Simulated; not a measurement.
Worked calculations on one periodic cell of amorphous Ga$_{48}$O$_{70}$: Ga48O70, 118 atoms, volume 1570.8 Å³, made by a melt-quench on the CHGNet potential and relaxed with DFT. O atoms were pushed apart under 1.9 Å during the dynamics, to hinder bonds among them. It is a model cell: composition and starting density were chosen by hand, and all elements were melted together. Cycles of charging were run to anneal it. Level of theory: PBE, scalar-relativistic without spin-orbit coupling (plane waves to 420 eV, PAW). Sampling: a 2×2×2 Γ-centred mesh; Fermi-Dirac width 0.02 eV; no spin polarisation. Its volume was relaxed, its shape was held as a cube, and it stands at a mean pressure of 0.0 GPa with stress components up to 1.5 GPa; the relaxation ran on the zone centre alone. Its density went from a set 4.62 to 4.72 g/cm³. The cell is small and was quenched far faster than a real film, so it is one sample of the glass.

Task: Count formal charges (Ga +3, O -2). What does the count lead one to expect at the Fermi level, and what does the calculation give?

Result: 48 × (+3) + 70 × (-2) = +4. 4 electrons are left on cation states, in cation-cation bonds, defect levels or the conduction band. The calculation finds no gap beyond the smearing on this mesh.

The cell was scaled and its atoms relaxed again at each volume (the zone centre alone): 1476.5 Å³, 3.27 GPa; 1570.8 Å³, -0.01 GPa; 1665.0 Å³, -3.31 GPa.

Task: Estimate the bulk modulus over this range from B = −dP/d ln V.

Result: Between the ends: −(-3.31 − 3.27) / ln(1665.0/1476.5) = 55 GPa, a mean over the range at 0 K with the atoms relaxed. It is not a purely elastic modulus: on compression the atoms settled into a different arrangement, as the energy rose far less than the pressures imply, and such rearrangement relieves part of the pressure.
